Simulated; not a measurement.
Start from BN in the zinc blende structure (space group F-43m, No. 216; a = 3.6057 Å). Axes: x, y, z lie along the cube axes.

Modification: biaxial strain +4.34 %, plane normal [111] (Cartesian); in-plane vectors clamped, the third vector and the atoms free.

Levels (PAW): PBEsol (420 eV, no SOC); r2SCAN (500 eV, no SOC); HSE06 (420 eV, spin-orbit coupling left out); PBEsol+SOC (420 eV, with spin-orbit coupling); HSE06+SOC (420 eV, spin-orbit coupling included).

One geometry, relaxed with PBEsol, under each level:

Notes on the quantities. electron mass: principal values; hole mass: principal values.

The valence-band top lists the three highest levels at Γ (Kramers pairs under SOC), from the VBM.

```csv
level,band gap,lowest conduction level above the VBM at special points,valence-band top at Γ,electron mass,hole mass,pressure
PBEsol,4.07 eV,F 4.07 eV; S₀ 6.67 eV; S₂ 6.67 eV; Γ 7.96 eV,"0.00, -0.13, -0.13 eV",–,–,-25.07 GPa
r2SCAN,…,…,–,…,…,…
HSE06,5.58 eV,F 5.58 eV; S₀ 8.31 eV; S₂ 8.31 eV; Γ 9.73 eV,–,–,–,–
PBEsol+SOC,4.07 eV,F 4.07 eV; S₀ 6.67 eV; S₂ 6.67 eV; Γ 7.96 eV,"0.00, -0.12, -0.14 eV",–,–,-25.07 GPa
HSE06+SOC,5.57 eV,F 5.57 eV; S₀ 8.30 eV; S₂ 8.30 eV; Γ 9.73 eV,"0.00, -0.07, -0.09 eV",–,–,–
```

**Question.** Give the withheld r2SCAN results.

**Answer.** 
- r2SCAN, band gap: 4.76 eV
- r2SCAN, lowest conduction level above the VBM at special points: F 4.76 eV; S₀ 7.43 eV; S₂ 7.43 eV; Γ 8.73 eV
- r2SCAN, electron mass: 0.26, 0.36, 0.90 mₑ
- r2SCAN, hole mass: 0.29, 1.3, 1.3 mₑ
- r2SCAN, pressure: -24.51 GPa

The other levels were not relaxed again; they use the same geometry. The hybrid gap comes from the SCF mesh plus the semilocal run's edge points and a few special points and is an upper bound. Differences between runs with and without spin-orbit coupling are approximate. Masses are band curvatures over ±0.01 Å⁻¹ around the edge. Relaxations keep the symmetry of their start, so a distortion to a lower symmetry or another phase is not found. The cell may lie outside the range where this phase exists. k-point labels follow each cell's own Brillouin zone.
